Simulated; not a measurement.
Output of an unnamed-code run (abridged):

```
WARN the atoms were moved onto the symmetric positions of the space group found under crystal.symmetry.tolerance 1.0e-5 (fractional …
WARN dft: RAYON_NUM_THREADS=1 ignored (pool sized by the plan → 1); use --threads N
Pseudopotentials: kind: paw
Pseudopotential: Sb, paw, valence charge 15
Crystal: 6 atoms, lattice volume = 386.919 Å³
Basis set: ecut = 420 eV, 7609 PW (Γ), exchange–correlation on 60×60×320 points (8 copies of the dense FFT grid, shifted against one another)
Bands: 54, of which v1, the nominal top of the filled ones, is band 45 counted from 1 (44 counted from 0)
Symmetry: 12 space group operations
Space group: P-3m1 (ITA 164), of the structure as read, at distance tolerance 7.3e-5 Å
k-points: 10 of 64
PAW frozen core: Sb, regenerated for the run's functional, and the local potential with it
Initial density: superposition of atomic densities (neutral atoms: chi_scale 0, normalization atom)
Initial wavefunctions: pseudopotential atomic-orbital guess
Eigensolver: davidson
Functional: x = pbesol(κ = 0.804, μ = 0.12345679012345678), c = pbesol(β = 0.046)
iter 1 solved again at ethr=4.35e-4 eV; its pass at ethr=3.10e-3 eV (dr2=3.91e-1 eV) is discarded
SCF iter   1: F=—  HF=-38445.878670 eV  |F-HF|=—  |Δ(HF+E_count)|=         —  Δρ=8.59e-3  dr2=4.38e-1  ethr=4.35e-4  ⟨swp⟩=1.1  Hψ=2995  notcnv=0
all-band conjugate gradients solve this SCF's bands
preconditioner: auto → LDOS
SCF iter   2: F=—  HF=-38445.829040 eV  |F-HF|=—  |Δ(HF+E_count)|=   4.96e-2  Δρ=2.70e-3  dr2=5.08e-2  ethr=3.08e-4  ⟨swp⟩=2.4  Hψ=1084  notcnv=0
SCF iter   3: F=—  HF=-38445.829715 eV  |F-HF|=—  |Δ(HF+E_count)|=   6.75e-4  Δρ=1.45e-3  dr2=7.85e-3  ethr=3.57e-5  ⟨swp⟩=2.1  Hψ=1044  notcnv=0
SCF iter   4: F=—  HF=-38445.825151 eV  |F-HF|=—  |Δ(HF+E_count)|=   4.56e-3  Δρ=2.05e-4  dr2=5.17e-4  ethr=5.51e-6  ⟨swp⟩=2.0  Hψ=993  notcnv=0
SCF iter   5: F=—  HF=-38445.825148 eV  |F-HF|=—  |Δ(HF+E_count)|=   2.36e-6  Δρ=3.98e-5  dr2=1.98e-5  ethr=3.63e-7  ⟨swp⟩=2.8  Hψ=1008  notcnv=0
SCF iter   6: F=—  HF=-38445.825259 eV  |F-HF|=—  |Δ(HF+E_count)|=   1.10e-4  Δρ=2.23e-5  dr2=2.17e-6  ethr=1.39e-8  ⟨swp⟩=2.0  Hψ=1001  notcnv=0
SCF iter   7: F=—  HF=-38445.825258 eV  |F-HF|=—  |Δ(HF+E_count)|=   1.65e-7  Δρ=4.34e-6  dr2=1.14e-7  ethr=1.52e-9  ⟨swp⟩=2.0  Hψ=1013  notcnv=0
SCF iter   8: F=-38445.825259 eV  HF=-38445.825259 eV  |F-HF|=1.65e-8  |Δ(HF+E_count)|=   6.15e-8  Δρ=1.01e-6  dr2=6.77e-9  ethr=7.03e-11  ⟨swp⟩=8.1  Hψ=2055  notcnv=0
SCF 1 converged in 8 iterations: F = -38445.825259 eV  dr2 = 6.77e-9
SCF converged after 8 iterations
Free energy (F): -38445.825259 eV
Harris-Foulkes:  -38445.825259 eV  (|F-HF|=1.65e-8)
Internal energy: -38445.629444 eV  (E = F + TS)
E sigma→0 (E₀):  -38445.727351 eV
Entropy (-TS):   -0.195815 eV (-32.636 meV/atom)
Fermi energy:    2.052785 eV
--- Per-component energies (eV) ---
  E_band       = -1696.744491
  E_kinetic    = 966.810414
  E_local      = -58049.132258  (includes V_loc(G=0)·N_el)
  E_nonlocal   = 2344.436011
  E_hartree    = 27856.805474
  E_xc         = -583.616495
  E_vxc        = -537.029829  (∫ρ·V_xc dr)
  E_paw        = -26801.422641  (= ΣΔE_a)
  E_vpaw       = -2135.447911  (= ΣTr[D̂ρ^β])
  E_aug_tail   = 0.000792  (compensation charges beyond the density's cutoff)
  E_ewald      = 15818.498128
  E_core_change = 1.991130  (= ΣΔE_core)
  E_smearing   = -0.195815  (= −TS)
  E_closure    = -0.000000  (closes the sum)
  Σ components = -38445.825259   (vs F -38445.825259, Δ=0.00e0)
--- Forces (eV/Å), atoms counted from 1 ---
  atom   1  Sb     0.00000000    -0.00000000     1.02834160
  atom   2  Sb    -0.00000000     0.00000000    -1.02834160
  atom   3  Sb     0.00000000    -0.00000000     1.10408625
  atom   4  Sb    -0.00000000     0.00000000    -1.54945489
  atom   5  Sb     0.00000000    -0.00000000     1.54945489
  atom   6  Sb    -0.00000000     0.00000000    -1.10408625
  max |Σ_I F_I| component: 2.22e-16 eV/Å
--- Stress (GPa, compression-positive) ---
       -2.679366       0.000000      -0.000000
        0.000000      -2.679366       0.000000
       -0.000000       0.000000      -1.818580
  P = ⅓ Tr σ = -2.3924 GPa (-23.924 kbar)
  The stress holds the Pulay correction. Without it, at fixed plane waves, as pw.x and ABINIT print it: P = -2.3997 GPa
--- Band table (eV; the first three rows and the last of 10) ---
  k-point 0: bands = ["-27.0777", "-27.0777", "-27.0573", "-27.0573", "-26.9978", "-26.9978", "-26.9916", "-26.9916", "-26.9858", "-26.9801", "-26.9098", "-26.9039", "-26.9039", "-26.8975", "-26.8946", "-26.8946", "-26.8606", "-26.8606", "-26.8332", [...]
  k-point 1: bands = ["-27.0769", "-27.0702", "-27.0567", "-27.0513", "-26.9972", "-26.9937", "-26.9913", "-26.9881", "-26.9829", "-26.9782", "-26.9111", "-26.9065", "-26.9052", "-26.8999", "-26.8981", "-26.8947", "-26.8666", "-26.8608", "-26.8397", [...]
  k-point 2: bands = ["-27.0748", "-27.0553", "-27.0494", "-27.0345", "-26.9977", "-26.9911", "-26.9823", "-26.9785", "-26.9738", "-26.9712", "-26.9172", "-26.9140", "-26.9125", "-26.9076", "-26.9037", "-26.8941", "-26.8823", "-26.8613", "-26.8586", [...]
  k-point 9: bands = ["-27.0634", "-27.0590", "-26.9929", "-26.9855", "-26.9794", "-26.9781", "-26.9768", "-26.9692", "-26.9646", "-26.9641", "-26.9486", "-26.9304", "-26.9237", "-26.9199", "-26.9179", "-26.9066", "-26.9057", "-26.8973", "-26.8512", [...]
```

The structure:

```
CELL_PARAMETERS angstrom
      4.33155     0.00000     0.00000
     -2.16578     3.75123     0.00000
      0.00000     0.00000    23.81241
ATOMIC_POSITIONS crystal
  Sb 0.00000 0.00000 0.29396
  Sb 0.66667 0.33333 0.70604
  Sb 0.66667 0.33333 0.45252
  Sb 0.33333 0.66667 0.38894
  Sb 0.33333 0.66667 0.61106
  Sb 0.00000 0.00000 0.54749
```

**Question.** Write an input that gives this output.

**Answer.** Other spellings and defaults could give the same log, and not every line can be read from it. The input that was run (DFT, PBEsol, plane waves, PAW files made with PBE):

Unnamed-code input:
```yaml
crystal:
  lattice:
    - [4.33155000, 0.00000000, 0.00000000]
    - [-2.16577500, 3.75123200, 0.00000000]
    - [0.00000000, 0.00000000, 23.81240800]
  atoms:
    - { symbol: Sb, position: [0.00000000, 0.00000000, 0.29396400] }
    - { symbol: Sb, position: [0.66666700, 0.33333300, 0.70603600] }
    - { symbol: Sb, position: [0.66666700, 0.33333300, 0.45251700] }
    - { symbol: Sb, position: [0.33333300, 0.66666700, 0.38893600] }
    - { symbol: Sb, position: [0.33333300, 0.66666700, 0.61106400] }
    - { symbol: Sb, position: [0.00000000, 0.00000000, 0.54748800] }
basis:
  ecutwfc: 420.0 eV
kpoints:
  mp_grid:
    grid: [8, 8, 1]
hamiltonian:
  xc: pbesol
  pseudopotentials:
    paw: { folder: ./paw }
    kind: paw
scf:
  occupations:
    method: fermi_dirac
    width: 0.1 eV
output:
  forces: true
  eigenvalues: true
  stress: true
```

The starting cell has typed, rounded lattice constants, without a prior relaxation at this level. The slab is cut from that crystal, and its faces are unrelaxed. The cut runs through the bilayers of antimony, not between them where the crystal cleaves, so each face ends in half a bilayer whose atoms have lost their short bonds. Its lattice was rescaled by up to half a per cent. Spin-orbit coupling is off. Forces in this geometry exceed 1 eV/Å.

The unnamed code is a quantum-chemistry and plane-wave program.
